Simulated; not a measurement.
Consider O vacancy in rutile SnO2, neutral cell. The step: one O atom jumps into the vacancy from a nearby O site; the atom moves 2.88 Å along (0.11, -0.49, -0.49) of the unit cell; the moving atom starts with neighbours O at 2.64; Sn at 2.09, 2 Sn at 2.10 Å and ends with O at 2.63; Sn at 2.08, 2 Sn at 2.11 Å. A PBE band (plane-wave PAW, one k-point at (0.250, 0.250, 0.250), 72 host sites, 55 SCF runs with any check of the saddle's order, static, no finite-size correction) gives a forward barrier of 1.63 eV. The program found a first-order saddle point. The charge state is imposed; whether it is stable for some Fermi level was not computed. Forms of the defect that were not tried may lie lower.

Single points at the band's start and saddle point can refine it. Rough cost of one point, in units of the band's mean SCF on the same machine:

| Level | Cost of one point |
|---|---|
| PBE, a 2×2×2 k-point mesh shifted by half a step | about 4 |
| r2SCAN at 500 eV, one k-point at (0.250, 0.250, 0.250) | about 2 |

Task: Which of these move the barrier by more than 0.1 eV, and how far does each move it?

Result: PBE, a 2×2×2 k-point mesh shifted by half a step: -0.03 eV; r2SCAN at 500 eV, one k-point at (0.250, 0.250, 0.250): +0.40 eV. Each functional is compared with PBE at the same k-points. Both sets of k-points leave out Γ, where rutile SnO2 has its conduction-band minimum, so the small shift with the mesh doesn't show that the defect's electrons would stay out of the conduction band at the saddle point.

The program is an electronic-structure code.
